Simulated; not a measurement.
Starting structure for O on the 1x1 (110) surface of rutile TiO2 (cut with top plane O), one in a 2x1 cell, started at the site 'over O at depth 1.2 Å'.

Host crystal: rutile TiO2, with a band gap (PBE, scalar-relativistic without spin-orbit coupling).

```yaml
crystal:
  lattice:
    - [5.92763, 0.00000, 0.00000]
    - [0.00000, 6.56689, 0.00000]
    - [0.00000, 0.00000, 31.50000]
  atoms:
    - { symbol: O, position: [0.00000, 0.00000, 0.29869] }
    - { symbol: O, position: [0.50000, 0.00000, 0.29869] }
    - { symbol: O, position: [0.25000, 0.68846, 0.33664] }
    - { symbol: O, position: [0.75000, 0.68846, 0.33664] }
    - { symbol: O, position: [0.25000, 0.31154, 0.33664] }
    - { symbol: O, position: [0.75000, 0.31154, 0.33664] }
    - { symbol: Ti, position: [0.00000, 0.50000, 0.34831] }
    - { symbol: Ti, position: [0.50000, 0.50000, 0.34831] }
    - { symbol: Ti, position: [0.25000, 0.00000, 0.33246] }
    - { symbol: Ti, position: [0.75000, 0.00000, 0.33246] }
    - { symbol: O, position: [0.00000, 0.00000, 0.38055] }
    - { symbol: O, position: [0.50000, 0.00000, 0.38055] }
    - { symbol: O, position: [0.00000, 0.50000, 0.40535] }
    - { symbol: O, position: [0.50000, 0.50000, 0.40535] }
    - { symbol: O, position: [0.25000, 0.19592, 0.44574] }
    - { symbol: O, position: [0.75000, 0.19592, 0.44574] }
    - { symbol: O, position: [0.25000, 0.80408, 0.44574] }
    - { symbol: O, position: [0.75000, 0.80408, 0.44574] }
    - { symbol: Ti, position: [0.00000, 0.00000, 0.43812] }
    - { symbol: Ti, position: [0.50000, 0.00000, 0.43812] }
    - { symbol: Ti, position: [0.25000, 0.50000, 0.45163] }
    - { symbol: Ti, position: [0.75000, 0.50000, 0.45163] }
    - { symbol: O, position: [0.00000, 0.50000, 0.48751] }
    - { symbol: O, position: [0.50000, 0.50000, 0.48751] }
    - { symbol: O, position: [0.00000, 0.00000, 0.51249] }
    - { symbol: O, position: [0.50000, 0.00000, 0.51249] }
    - { symbol: O, position: [0.25000, 0.69592, 0.55426] }
    - { symbol: O, position: [0.75000, 0.69592, 0.55426] }
    - { symbol: O, position: [0.25000, 0.30408, 0.55426] }
    - { symbol: O, position: [0.75000, 0.30408, 0.55426] }
    - { symbol: Ti, position: [0.00000, 0.50000, 0.56188] }
    - { symbol: Ti, position: [0.50000, 0.50000, 0.56188] }
    - { symbol: Ti, position: [0.25000, 0.00000, 0.54837] }
    - { symbol: Ti, position: [0.75000, 0.00000, 0.54837] }
    - { symbol: O, position: [0.00000, 0.00000, 0.59465] }
    - { symbol: O, position: [0.50000, 0.00000, 0.59465] }
    - { symbol: O, position: [0.00000, 0.50000, 0.61945] }
    - { symbol: O, position: [0.50000, 0.50000, 0.61945] }
    - { symbol: O, position: [0.25000, 0.18846, 0.66336] }
    - { symbol: O, position: [0.75000, 0.18846, 0.66336] }
    - { symbol: O, position: [0.25000, 0.81154, 0.66336] }
    - { symbol: O, position: [0.75000, 0.81154, 0.66336] }
    - { symbol: Ti, position: [0.00000, 0.00000, 0.65169] }
    - { symbol: Ti, position: [0.50000, 0.00000, 0.65169] }
    - { symbol: Ti, position: [0.25000, 0.50000, 0.66754] }
    - { symbol: Ti, position: [0.75000, 0.50000, 0.66754] }
    - { symbol: O, position: [0.00000, 0.50000, 0.70131] }
    - { symbol: O, position: [0.50000, 0.50000, 0.70131] }
    - { symbol: O, position: [0.25000, 0.18846, 0.70639] }
```

Calculation: PBE (plane waves to 420 eV, PAW).

Set-up: 49 atoms, 12.7 Å thick at the start under the adsorbate; mesh 4x3x1; 0.01 eV smearing; dipole correction on; 24 atoms held, the rest relaxed; symmetry of the start imposed; spin-polarised, no spin-orbit, no U, no dispersion correction. Held atoms (counted from 1): 1, 2, 3, 4, 5, 6, 7, 8, 9, 10, 11, 12, 13, 14, 15, 16, 17, 18, 19, 20, 21, 22, 23, 24.

Task: Which atoms move most when this structure relaxes, how far, and what energy is gained?

Result: the energy falls by 1.31 eV; the adsorbate paired with a surface O atom. The run ends with a moment of 0.0 μB a cell. At the end it is bonded to O + 2 Ti. In PBE it is, or lies within 0.03 eV of, the lowest of the starts that converged. Moves over a fifth of the largest (Å, atoms counted from 1):

```
atom    Δx     Δy     Δz
----  ----  -----  -----
O49   0.00  -0.51  -0.38
O39   0.00   0.14  -0.33
O41   0.00  -0.07  -0.26
Ti45  0.00   0.15  -0.06
```

Path of the relaxation:

```tsv
step	E − E_final (eV)	largest force component (eV/Å)
1	1.315	3.559
2	0.753	2.279
4	0.144	0.794
5	0.042	0.679
7	0.025	0.347
8	0.012	0.210
10	0.000	0.032
11	0.000	0.006
```
